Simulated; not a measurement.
**Polytypes of MgSe**

Each stacking of close-packed layers was relaxed in full (another structure type may lie lower); h and c name layers with hexagonal and cubic neighbours, and n counts the layers along c. The k-point meshes leave errors of the order of half a meV per atom in these differences.

Methods: PBE (plane waves to 420 eV, PAW); HSE06 (plane waves to 420 eV, PAW). Geometries and values that name no level are of the first. Scalar-relativistic, without spin–orbit coupling; PBE gaps are too small against experiment. HSE06 ran on meshes of its own (6×6×6, 6×6×2, 6×6×3); its edges and gaps are taken over the mesh and over extra points off it, mostly where PBE has its edges.

| polytype (h, c layers) | hexagonality (%) | space group | a (Å) | c/(n a) | E − E(3C), PBE (meV/atom) | PBE gap (eV) | HSE06 gap (eV) |
|---|---|---|---|---|---|---|---|
| 3C (c) | 0 | F-43m | 4.239 | 0.8165 | 0.0 | – | 3.51 |
| 18R (hcccch) | 33 | R3m | 4.245 | 0.8132 | -1.6 | – | – |
| 4H (hchc) | 50 | P6_3mc | 4.248 | 0.8115 | -2.5 | – | 3.51 |
| 7H (hcchhch) | 57 | P3m1 | 4.249 | 0.8108 | (withheld) | – | – |
| 18R (hcchhh) | 67 | R3m | 4.251 | 0.8098 | -3.4 | – | – |
| 9R (hch) | 67 | R3m | 4.251 | 0.8097 | -3.4 | 2.55 | – |
| 2H (hh) | 100 | P6_3mc | 4.256 | 0.8067 | -5.2 | – | 3.52 |

Problem. What belongs in the gaps?

Solution. 
- 7H (hcchhch), E − E(3C), PBE (meV/atom): -2.9
